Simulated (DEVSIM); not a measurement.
Device: Schottky contact on n-type In0.49Ga0.51P, at 300 K.

| layer (left to right) | material | thickness (μm) | Nd (cm⁻³) | τn (s) | τp (s) |
|---|---|---|---|---|---|
| 1 | In0.49Ga0.51P | 3.60 | 3.3e16 | 6.4e-8 | 6.4e-8 |

Left contact: Schottky, work function 4.8 eV, emission velocity 4.5e6 cm/s. Right contact: ohmic. Voltage is applied to the left contact. Recombination: SRH at mid-gap. Mobility is constant in doping. Where it depends on doping, it is μmin + (μ − μmin)/(1 + (N/Nref)^α).

This is a model device: material constants are rounded textbook-type values typed into the input, and sizes, dopings and lifetimes were drawn at random. Values at 300 K; Nc and Nv go as T^1.5, mobilities as T to minus their exponent, the gap by Varshni's rule with the affinity fixed. The table also holds parameters that only a changed run uses.

```csv
parameter,In0.49Ga0.51P
gap (eV),1.89
affinity (eV),4
permittivity,11.8
Nc (cm⁻³),9e17
Nv (cm⁻³),1.3e19
μn (cm²/Vs),1500
μp (cm²/Vs),80
"μn,min",400
"μp,min",15
"Nref,n",2e16
"Nref,p",1.5e17
αn,0.7
αp,0.8
T exponent of μn,1.66
T exponent of μp,2
Cn (cm⁶/s),3e-30
Cp (cm⁶/s),3e-30
Varshni α (eV/K),0.0005
Varshni β (K),250
```

Simulated with DEVSIM: 1D drift-diffusion, Boltzmann statistics, complete ionisation; no tunnelling, impact ionisation, image-force lowering or self-heating. Metal contacts follow the ideal Schottky-Mott rule: no Fermi-level pinning, no interface dipoles.

Base results: dark forward voltage at 1 A/cm² (V) 0.456; dark forward voltage at 100 A/cm² (V) 0.581; largest field in the device at zero bias (V/cm) 83000; potential step across the device at zero bias (V) 0.715.

**Question.** What follows from this one change: temperature 300 → 250 K?

**Answer.** dark forward voltage at 1 A/cm² 0.456 → 0.519 V; dark forward voltage at 100 A/cm² 0.581 → 0.624 V; largest field in the device at zero bias little changed (85000 V/cm); potential step across the device at zero bias 0.715 → 0.735 V.

**Question.** What follows from this one change: metal work function 4.8 → 5 eV?

**Answer.** dark forward voltage at 1 A/cm² 0.456 → 0.656 V; dark forward voltage at 100 A/cm² 0.581 → 0.781 V; largest field in the device at zero bias 83000 → 95000 V/cm; potential step across the device at zero bias 0.715 → 0.915 V.

**Question.** What follows from this one change: doping Nd of layer 1 3.3e+16 → 9.9e+15 cm^-3?

**Answer.** dark forward voltage at 1 A/cm² little changed (0.457 V); dark forward voltage at 100 A/cm² 0.581 → 0.594 V; largest field in the device at zero bias 83000 → 45000 V/cm; potential step across the device at zero bias 0.715 → 0.683 V.

**Question.** What follows from this one change: doping-dependent mobility in place of the constant one?

**Answer.** dark forward voltage at 1 A/cm² little changed (0.457 V); dark forward voltage at 100 A/cm² 0.581 → 0.587 V; largest field in the device at zero bias little changed (83000 V/cm); potential step across the device at zero bias little changed (0.715 V).
